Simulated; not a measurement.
Cell and atoms of liquid or glassy (it is in mid-quench) silicon oxide (Si$_{24}$O$_{47}$): The frame is taken from the quench, at a set temperature of 2537 K (mean kinetic temperature of the ramp that ends there 2882 K), run with the CHGNet potential and a short-range wall. O atoms were pushed apart under 1.9 Å during the dynamics, to hinder bonds among them. The volume is set by the preparation, not predicted. It is a model cell: composition and starting density were chosen by hand, and all elements were melted together. Formal charges leave 2 electrons over. The stretch lasted under a few ps.

```
O47Si24
1.0
   10.24510     0.00000     0.00000
    0.00000    10.24510     0.00000
    0.00000     0.00000    10.24510
Si O
24 47
Cartesian
  6.99224   9.28560   0.71879
  6.89042   4.96947   1.13252
  7.80559   7.39861   2.76491
  7.05975   7.00532   8.86231
  9.60200   2.16130   4.48439
  1.72850   8.06346   9.31251
  3.00666   0.38192   8.25616
  0.07316   4.28703   8.07847
  3.29498   6.63320   3.64859
  9.36282   1.15604   1.46920
  9.26073   3.47539   0.07182
  6.91880   2.17157   8.25330
  4.03246   9.74141   2.08000
  1.36722   9.01112   1.44111
  5.34415  10.07229   7.03691
  4.31502   4.80987   1.22358
  7.49208   2.53854   5.62305
  9.73169   7.28963   7.00917
  4.48011   1.59890   4.69788
  1.86822   2.31534   6.30079
  4.31535   5.99829   8.81553
  0.48921   7.48977   3.91327
  5.35875   8.42896   4.29604
  4.30269   2.95889   9.40006
  7.85330   8.12516   1.33490
  4.70831   1.09424   6.26906
  4.10562   8.47289   3.09593
  4.22646   0.87565   3.19268
  8.36672   4.29309   1.08797
  3.14279   2.83367   5.48622
  5.85784   2.68589   9.19010
  3.30375   5.43064   2.48958
  8.46111   2.44993   9.19135
 10.20591   7.87796   5.39609
  7.99879   0.15746   1.20368
  9.46801   5.31044   7.22190
  4.12667   4.27799   8.48672
  3.60533   1.65342   8.90932
  2.82719   9.74792   1.20270
  6.28198   2.25400   4.35439
  1.35896   8.43664   2.91179
  7.17456   3.16313   7.06971
  7.60949   5.52748   9.80629
  0.36857   0.10075   1.87475
  8.44442   1.08664   5.41002
  2.14378   0.92862   7.06017
  1.83128   6.62356   4.48552
  4.31171   9.12657   7.74594
  8.21587   7.60658   7.54059
  0.79482   1.79573   5.06857
  4.47963   6.17070   0.35535
  3.55741   3.57793   0.54748
  6.78285   6.17394   2.43901
  1.89544   9.82128   9.16491
  8.97574   1.99927   2.82515
  8.60388   3.66801   5.06208
  5.79683   6.12725   8.16380
 10.10049   2.02337   0.37988
  6.48781   0.62742   8.11691
  5.81794   9.30871   5.66840
  0.39294   4.32143   9.56631
  6.64189   8.35738   9.49912
  1.27612   7.69765   0.54882
  4.53588   7.04519   4.82793
  6.78681   8.28009   3.62302
  5.47384   9.56713   1.18519
  0.90815   3.22011   7.30418
  2.84889   6.56141   8.95210
  5.63651   4.13225   1.88968
  0.62047   7.46564   8.13227
  9.53109   6.91334   2.92833
```

Computed with PBE, scalar-relativistic without spin-orbit coupling (plane waves to 420 eV, PAW). Sampling: the zone centre alone; Fermi-Dirac width 0.1 eV; no spin polarisation.

Problem. What static pressure (without the ions' kinetic part) does the frame have on this sampling and cutoff?

Solution. -0.75 GPa

Problem. Which atoms bear the largest forces, and how large is the r.m.s. force component?

Solution. Si13 (8.23 eV/Å along [0.87, 0.34, 0.35]), Si14 (6.11 eV/Å along [-0.36, 0.80, 0.47]), Si6 (6.08 eV/Å along [0.16, -0.39, -0.91]), Si12 (5.77 eV/Å along [0.91, -0.20, 0.36]), O31 (5.44 eV/Å along [-0.47, 0.34, 0.81]), O43 (4.99 eV/Å along [-0.56, 0.80, -0.22]), Si4 (4.96 eV/Å along [0.48, -0.77, -0.43]), Si5 (4.96 eV/Å along [-1.00, -0.03, -0.01]). The r.m.s. component is 2.02 eV/Å.
